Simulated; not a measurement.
L1₀ (CuAu-type) TiAl was calculated with revPBE (plane waves, PAW).

Settings: plane-wave cutoff 520 eV, 22×22×16 k mesh (along the axes of the cell as run), Fermi–Dirac smearing 0.038 eV (set by the program), no spin polarisation, scalar-relativistic PAW data made under PBE.

Computed at the level's own relaxed cell.

```xyz
2
Lattice="2.8401 0.0000 0.0000 0.0000 2.8401 0.0000 0.0000 0.0000 4.0977" Properties=species:S:1:pos:R:3 pbc="T T T"
Ti     0.0000     0.0000     0.0000
Al     1.4201     1.4201     2.0489
```

Q: Give the elastic tensor (Voigt notation, GPa, ions relaxed, in the Cartesian axes of the cell as printed).

A: 
```
  188.2    61.4    79.2     0.0     0.0     0.0
   61.4   188.2    79.2     0.0     0.0     0.0
   79.2    79.2   166.4     0.0     0.0     0.0
    0.0     0.0     0.0   108.0     0.0     0.0
    0.0     0.0     0.0     0.0   108.0     0.0
    0.0     0.0     0.0     0.0     0.0    43.7
```

Measured, for comparison: elastic constant C44 109 GPa, elastic constant C33 183 GPa, elastic constant C13 75 GPa (0 K, extrapolated to 0 K, Ti-56 at.% Al crystal; axes of the face-centred tetragonal cell, which are turned about c from those of the printed cell; this changes C11, C12 and C66 but not the constants compared here; as tabulated in Qi et al. (2023), arXiv:2305.11825). Computed (rounded) less measured: elastic constant C44 -0.9 %, elastic constant C33 -9 %, elastic constant C13 +6 %.

The program is a first-principles code.
